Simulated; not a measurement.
The parent structure is AlP in the zinc blende structure (space group F-43m, No. 216).

```xyz
2
Lattice="0.0000 2.7393 2.7393 2.7393 0.0000 2.7393 2.7393 2.7393 0.0000" Properties=species:S:1:pos:R:3 pbc="T T T"
P      1.3697     1.3697     1.3697
Al     0.0000     0.0000     0.0000
```

Cartesian axes are those of the cell as printed.

Level of theory: plane-wave PAW DFT at the r2SCAN level (unnamed code 500 eV), scalar-relativistic without spin-orbit coupling.

Small strains at fixed cell, atoms relaxed; stresses less that of the base, compression positive, in the order xx, yy, zz, yz, xz, xy:

```tsv
strain tensor components (%)	stress (GPa)
0.42, -0.76, 0.18, 0.94, -1.23, 0.35	-0.17, 0.63, 0.02, -1.26, 1.62, -0.45
0.85, 0.83, -1.17, 0.52, -0.42, -1.16	-0.90, -0.88, 0.44, -0.70, 0.57, 1.50
0.00, 0.00, 0.00, 0.00, 1.71, 0.00	0.04, -0.03, 0.04, 0.00, -2.29, 0.00
```

With σ_ii = C11 ε_ii + C12 (tr ε − ε_ii) and σ_ij = 2 C44 ε_ij (tension positive), least squares gives C11 ≈ 133 GPa, C12 ≈ 67 GPa and C44 ≈ 66 GPa (good to about 1 GPa or a few per cent; finite strains leave residuals up to about 0.04 GPa). Then B = (C11 + 2 C12)/3 ≈ 89 GPa, C′ = (C11 − C12)/2 ≈ 33 GPa and the Zener ratio C44/C′ ≈ 2.0. The Born criteria for a cubic crystal are met. Phonon stability is a separate test, not made here.

No phonon test of stability was made.
